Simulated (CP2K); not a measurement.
CP2K on CaH2 (P1, 12 atoms in the cell)

The first run did not converge. Several remedies were tried. Method: DFT PBEsol, GPW, DZVP-MOLOPT-SR-GTH basis, GTH-PBE potentials (GTH_POTENTIALS).

Input as run:

```
&GLOBAL
  PROJECT cah2
  RUN_TYPE ENERGY_FORCE
  PRINT_LEVEL LOW
&END GLOBAL
&FORCE_EVAL
  METHOD Quickstep
  STRESS_TENSOR ANALYTICAL
  &DFT
    BASIS_SET_FILE_NAME BASIS_MOLOPT
    POTENTIAL_FILE_NAME GTH_POTENTIALS
    &QS
      METHOD GPW
      EPS_DEFAULT 1E-10
    &END QS
    &MGRID
      CUTOFF 500
      REL_CUTOFF 50
      NGRIDS 5
    &END MGRID
    &SCF
      SCF_GUESS ATOMIC
      EPS_SCF 1E-6
      MAX_SCF 100
      ADDED_MOS 9
      &DIAGONALIZATION
        ALGORITHM STANDARD
      &END DIAGONALIZATION
      &MIXING
        METHOD BROYDEN_MIXING
        ALPHA 0.2
        NBUFFER 12
        BETA 1
      &END MIXING
    &END SCF
    &KPOINTS
      SCHEME MONKHORST-PACK 3 5 3
    &END KPOINTS
    &XC
      &XC_FUNCTIONAL
        &PBE
          PARAMETRIZATION PBESOL
        &END PBE
      &END XC_FUNCTIONAL
    &END XC
    &PRINT
      &MO
        EIGENVALUES T
        OCCUPATION_NUMBERS T
        NDIGITS 8
        FILENAME mo
        &EACH
          QS_SCF 0
        &END EACH
        ADD_LAST NUMERIC
      &END MO
      &MULLIKEN OFF
      &END MULLIKEN
    &END PRINT
  &END DFT
  &SUBSYS
    &CELL
      ABC 5.36071000 3.78750000 6.68302000
      ALPHA_BETA_GAMMA 90.00000000 90.00000000 90.00000000
      PERIODIC XYZ
    &END CELL
    &COORD
      SCALED
      Ca       0.24900600     0.25222000     0.09043200
      Ca       0.75046700     0.75269900     0.91021200
      Ca       0.24879600     0.74544900     0.58892500
      Ca       0.74650900     0.24761600     0.40902900
      H        0.26194700     0.24708100     0.41829500
      H        0.74274700     0.74961000     0.57764500
      H        0.23789200     0.75381500     0.92742100
      H        0.75888100     0.25175400     0.07698300
      H        0.50424100     0.24939100     0.75544400
      H        0.49948400     0.74854800     0.24113900
      H        0.00023400     0.75465500     0.26146100
      H        0.99979600     0.24716200     0.74301400
    &END COORD
    &KIND Ca
      BASIS_SET DZVP-MOLOPT-SR-GTH-q10
      POTENTIAL GTH-PBE-q10
    &END KIND
    &KIND H
      BASIS_SET DZVP-MOLOPT-SR-GTH-q1
      POTENTIAL GTH-PBE-q1
    &END KIND
  &END SUBSYS
  &PRINT
    &FORCES ON
    &END FORCES
    &STRESS_TENSOR ON
    &END STRESS_TENSOR
  &END PRINT
&END FORCE_EVAL
```

Output, abridged:

```
 SCF WAVEFUNCTION OPTIMIZATION

  Step     Update method      Time    Convergence         Total energy    Change
     1 NoMix/Diag. 0.20E+00      -     1.76727292      -151.2635120128 -1.51E+02
     2 Broy./Diag. 0.20E+00      -     0.02254910      -150.8219813256  4.42E-01
     3 Broy./Diag. 0.20E+00      -     0.07678705      -150.9311930243 -1.09E-01
     4 Broy./Diag. 0.20E+00      -     0.00090520      -151.3549961208 -4.24E-01
     5 Broy./Diag. 0.20E+00      -     0.00671966      -151.3015790869  5.34E-02
     6 Broy./Diag. 0.20E+00      -     0.01487628      -151.3032206044 -1.64E-03
   [... 90 lines left out ...]
    97 Broy./Diag. 0.20E+00      -     0.02426794      -151.2799406002  5.34E-02
    98 Broy./Diag. 0.20E+00      -     0.00055870      -151.2800414106 -1.01E-04
    99 Broy./Diag. 0.20E+00      -     0.01481407      -151.2722718359  7.77E-03
   100 Broy./Diag. 0.20E+00      -     0.00035225      -151.3454790381 -7.32E-02
  Leaving inner SCF loop after reaching   100 steps.

  Overlap energy of the core charge distribution:               0.00000000000000
  Self energy of the core charge distribution:               -300.61178323390709
  Core Hamiltonian energy:                                     72.08272569920726
  Hartree energy:                                             100.37319610895908
   [... lines left out ...]
  Total energy:                                              -151.34547903809982
   [... lines left out ...]

 *******************************************************************************
 *   ___                                                                       *
 *  /   \                                                                      *
 * [ABORT]                                                                     *
 *  \___/     SCF run NOT converged. To continue the calculation regardless,   *
 *    |             please set the keyword IGNORE_CONVERGENCE_FAILURE.         *
 *  O/|                                                                        *
 * /| |                                                                        *
 * / \                                                            qs_scf.F:702 *
 *******************************************************************************

 ===== Routine Calling Stack =====

            4 scf_env_do_scf
            3 qs_energies
            2 qs_forces
            1 CP2K
Abort(1) on node 0 (rank 0 in comm 0): application called MPI_Abort(MPI_COMM_WORLD, 1) - process 0
```

Question: Which changes of the SCF settings fix it?

Answer: Fermi–Dirac smearing (SMEAR/METHOD: default → FERMI_DIRAC, with ELECTRONIC_TEMPERATURE: default → 2320.9 K) fixes it. MIXING/METHOD: BROYDEN_MIXING → MODIFIED_BROYDEN_MIXING, tried separately and without smearing, also met the SCF threshold, but on a higher state: its energy is −4117.29 eV per cell, above even the internal energy of the smeared run (−4117.57 eV, without the entropy term). Other settings may work too.

```csv
change,ending,iterations,energy (eV/atom),net moment (μB/atom)
MIXING/METHOD: BROYDEN_MIXING → MODIFIED_BROYDEN_MIXING,converged,26,-343.1077,–
MIXING/ALPHA: 0.2 → 0.8,not converged,100,–,–
SMEAR/METHOD: default → FERMI_DIRAC; ELECTRONIC_TEMPERATURE: default → 2320.9 K,converged,15,-343.1371,–
```

The starting cell comes from a database of computed structures (which also holds hypothetical and non-ambient phases and stackings), without a prior relaxation at this level. Its atoms were displaced at random from the sites of space group no. 62. With smearing, this cell has partly filled levels, unlike ordinary CaH2, which is an insulator.
